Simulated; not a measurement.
Results of LDA (PAW) for BaSi₂ (P4₃32, No. 212, 12 atoms in the cell; start mp-7275; a measured phase of this formula has another space group).

Numerical settings: plane-wave cutoff 520 eV, 6×6×6 k mesh, Fermi–Dirac smearing 0.01 eV, scalar-relativistic PAW data made under PBE.

Cell (relaxed at this level):

Space group P4₃32 (No. 212); a = b = c = 6.611 Å, α = β = γ = 90.00°

```
atom  site  symmetry       x       y       z
----  ----  --------  ------  ------  ------
Ba      4a       .32  0.1250  0.1250  0.1250
Si      8c       .3.  0.4193  0.4193  0.4193
```

Q: Estimate the band gap, smallest direct gap on the k points sampled and direct gap at Γ that the calculation returns.

A: 
* **band gap**: 0.07 eV
* **smallest direct gap on the k points sampled**: 0.11 eV
* **direct gap at Γ**: 1.08 eV

Spin–orbit coupling is not included; it can close the smallest gap of 0.07 eV.

A start named mp-… is a Materials Project structure, which need not be a measured phase.
